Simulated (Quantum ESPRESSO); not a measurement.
# A self-consistent single point of V2GeC (P6_3/mmc, 8 atoms in the cell) with Quantum ESPRESSO

Level of theory: LDA (PW92), PseudoDojo standard norm-conserving (LDA) pseudopotentials (plane waves; Quantum ESPRESSO).

Input as run:

```fortran
&CONTROL
    calculation = 'scf'
    prefix = 'run'
    outdir = './tmp/'
    pseudo_dir = './'
    tprnfor = .true.
    tstress = .true.
/
&SYSTEM
    ibrav = 0
    nat = 8
    ntyp = 3
    ecutwfc = 85
    occupations = 'smearing'
    smearing = 'fd'
    degauss = 0.0036749
/
&ELECTRONS
    conv_thr = 1.0d-9
    mixing_beta = 0.4
/
ATOMIC_SPECIES
V     50.9415  V.upf
Ge    72.6300  Ge.upf
C     12.0110  C.upf
CELL_PARAMETERS {angstrom}
   3.00528972     0.00000000     0.00000000
  -1.50264486     2.60265724     0.00000000
   0.00000000     0.00000000    12.02357000
ATOMIC_POSITIONS {crystal}
V     0.66666667    0.33333333    0.58915000
V     0.33333333    0.66666667    0.41085000
V     0.33333333    0.66666667    0.08915000
V     0.66666667    0.33333333    0.91085000
Ge    0.66666667    0.33333333    0.25000000
Ge    0.33333333    0.66666667    0.75000000
C     0.00000000    0.00000000    0.50000000
C     0.00000000    0.00000000    0.00000000
K_POINTS {automatic}
9 9 2  0 0 0
```

Output (repeated stretches shortened):

```
     Message from routine setup:
     using ibrav=0 with symmetry is DISCOURAGED, use correct ibrav instead
     G-vector sticks info
     --------------------
     sticks:   dense  smooth     PW     G-vecs:    dense   smooth      PW
     Sum         757     757    211                67357    67357   10483

     bravais-lattice index     =            0
     lattice parameter (alat)  =       5.6792  a.u.
     unit-cell volume          =     634.6486 (a.u.)^3
     number of atoms/cell      =            8
     number of atomic types    =            3
     number of electrons       =        88.00
     number of Kohn-Sham states=           53
     kinetic-energy cutoff     =      85.0000  Ry
     charge density cutoff     =     340.0000  Ry
     scf convergence threshold =      1.0E-09
     mixing beta               =       0.4000
     number of iterations used =            8  plain     mixing
     Exchange-correlation= SLA  PW   NOGX NOGC
                           (   1   4   0   0   0   0   0)

     crystal axes: (cart. coord. in units of alat)
               a(1) = (   1.000000   0.000000   0.000000 )
               a(2) = (  -0.500000   0.866025   0.000000 )
               a(3) = (   0.000000   0.000000   4.000802 )

     reciprocal axes: (cart. coord. in units 2 pi/alat)
               b(1) = (  1.000000  0.577350 -0.000000 )
               b(2) = (  0.000000  1.154701  0.000000 )
               b(3) = (  0.000000 -0.000000  0.249950 )

     ./V.upf
     Pseudo is Norm-conserving + core correction, Zval = 13.0
     Using radial grid of 1518 points,  6 beta functions with:

     ./Ge.upf
     Pseudo is Norm-conserving + core correction, Zval = 14.0
     Using radial grid of 1524 points,  6 beta functions with:

     ./C.upf
     Pseudo is Norm-conserving + core correction, Zval =  4.0
     Using radial grid of 1234 points,  4 beta functions with:

     atomic species   valence    mass     pseudopotential
     V                13.00    50.94150     V ( 1.00)
     Ge               14.00    72.63000     Ge( 1.00)
     C                 4.00    12.01100     C ( 1.00)

     24 Sym. Ops., with inversion, found (12 have fractional translation)

   Cartesian axes

     site n.     atom                  positions (alat units)
         1        V      tau(   1) = (   0.5000000   0.2886751   2.3570727  )
         2        V      tau(   2) = (  -0.0000000   0.5773503   1.6437296  )
         3        V      tau(   3) = (  -0.0000000   0.5773503   0.3566715  )
         4        V      tau(   4) = (   0.5000000   0.2886751   3.6441308  )
         5        Ge     tau(   5) = (   0.5000000   0.2886751   1.0002006  )
         6        Ge     tau(   6) = (  -0.0000000   0.5773503   3.0006017  )
         7        C      tau(   7) = (   0.0000000   0.0000000   2.0004011  )
         8        C      tau(   8) = (   0.0000000   0.0000000   0.0000000  )

     number of k points=    24  Fermi-Dirac smearing, width (Ry)=  0.0037
                       cart. coord. in units 2pi/alat
        k(    1) = (   0.0000000   0.0000000   0.0000000), wk =   0.0123457
        k(    2) = (   0.0000000   0.0000000  -0.1249749), wk =   0.0123457
        k(    3) = (   0.0000000   0.1283001   0.0000000), wk =   0.0740741
   [... 21 lines left out ...]

     Dense  grid:    67357 G-vectors     FFT dimensions: (  36,  36, 144)

     Initial potential from superposition of free atoms

     starting charge      87.9951, renormalised to      88.0000

     Self-consistent Calculation

     iteration #  1     ecut=    85.00 Ry     beta= 0.40
     Davidson diagonalization with overlap
     ethr =  1.00E-02,  avg # of iterations =  2.0

     total energy              =    -970.66172690 Ry
     estimated scf accuracy    <       2.21548713 Ry

     iteration #  2     ecut=    85.00 Ry     beta= 0.40
     Davidson diagonalization with overlap
     ethr =  2.52E-03,  avg # of iterations =  5.5

     total energy              =    -971.18455125 Ry
     estimated scf accuracy    <       1.94977440 Ry

     iteration #  3     ecut=    85.00 Ry     beta= 0.40
     Davidson diagonalization with overlap
     ethr =  2.22E-03,  avg # of iterations =  3.2

     total energy              =    -971.45766589 Ry
     estimated scf accuracy    <       0.09712019 Ry

   [... 10 blocks of this kind left out ...]

     iteration # 14     ecut=    85.00 Ry     beta= 0.40
     Davidson diagonalization with overlap
     ethr =  2.26E-11,  avg # of iterations =  2.0

     total energy              =    -971.50725221 Ry
     estimated scf accuracy    <          5.3E-09 Ry

     iteration # 15     ecut=    85.00 Ry     beta= 0.40
     Davidson diagonalization with overlap
     ethr =  5.97E-12,  avg # of iterations =  5.0

     End of self-consistent calculation

          k = 0.0000 0.0000 0.0000 (  8437 PWs)   bands (ev):

   -47.5358 -47.5355 -47.4637 -47.4633 -21.9216 -21.9123 -21.6019 -21.6019
   -21.6016 -21.6016 -21.5690 -21.5591 -21.5448 -21.5448 -21.5446 -21.5446
    -8.3052  -8.3052  -8.3052  -8.3052  -8.2393  -8.2392  -8.2167  -8.2167
    -8.2166  -8.2166   3.3178   4.0487   4.4204   5.6599   9.4311  10.8029
    12.6324  12.6324  12.6838  12.6838  12.9719  14.2992  15.6982  15.6982
    15.7082  15.7519  15.7519  16.0742  16.4395  16.4395  16.6977  16.6977
    17.5003  17.5003  17.6069  17.6069  19.3820

          k = 0.0000 0.0000-0.1250 (  8430 PWs)   bands (ev):

   -47.5356 -47.5356 -47.4635 -47.4635 -21.9170 -21.9170 -21.6018 -21.6018
   -21.6018 -21.6018 -21.5640 -21.5640 -21.5447 -21.5447 -21.5447 -21.5447
    -8.3052  -8.3052  -8.3052  -8.3052  -8.2392  -8.2392  -8.2166  -8.2166
    -8.2166  -8.2166   3.5488   3.5488   5.1472   5.1472  10.0583  10.0583
    12.6577  12.6577  12.6577  12.6577  13.6837  13.6837  15.7250  15.7250
    15.7250  15.7250  15.9279  15.9279  16.5622  16.5622  16.5622  16.5622
    17.5567  17.5567  17.5567  17.5567  19.5494

   [... 22 blocks of this kind left out ...]

     the Fermi energy is    16.4009 ev

!    total energy              =    -971.50725221 Ry
     estimated scf accuracy    <          5.9E-11 Ry
     smearing contrib. (-TS)   =      -0.00345033 Ry
     internal energy E=F+TS    =    -971.50380188 Ry

     The total energy is F=E-TS. E is the sum of the following terms:
     one-electron contribution =    -289.74685924 Ry
     hartree contribution      =     201.12112407 Ry
     xc contribution           =    -185.44104925 Ry
     ewald contribution        =    -697.43701747 Ry

     convergence has been achieved in  15 iterations

     Forces acting on atoms (cartesian axes, Ry/au):

     atom    1 type  1   force =     0.00000000    0.00000000   -0.01484634
     atom    2 type  1   force =     0.00000000    0.00000000    0.01484634
     atom    3 type  1   force =    -0.00000000   -0.00000000   -0.01484634
     atom    4 type  1   force =     0.00000000    0.00000000    0.01484634
     atom    5 type  2   force =     0.00000000   -0.00000000   -0.00000000
     atom    6 type  2   force =    -0.00000000    0.00000000    0.00000000
     atom    7 type  3   force =     0.00000000    0.00000000   -0.00000000
     atom    8 type  3   force =    -0.00000000   -0.00000000   -0.00000000

     Total force =     0.029693     Total SCF correction =     0.000029

          total   stress  (Ry/bohr**3)                   (kbar)     P=      -97.11
  -0.00068333   0.00000000   0.00000000         -100.52        0.00        0.00
   0.00000000  -0.00068333   0.00000000            0.00     -100.52        0.00
   0.00000000   0.00000000  -0.00061373            0.00        0.00      -90.28

   JOB DONE.
```

The run converged in 15 iterations.

The starting cell comes from a database of computed structures (which also holds hypothetical and non-ambient phases and stackings), without a prior relaxation at this level. Spin polarisation is off. With a pressure of about -10 GPa the cell is away from its equilibrium volume at this level.

Cost on one core of a shared machine: roughly 3 min.
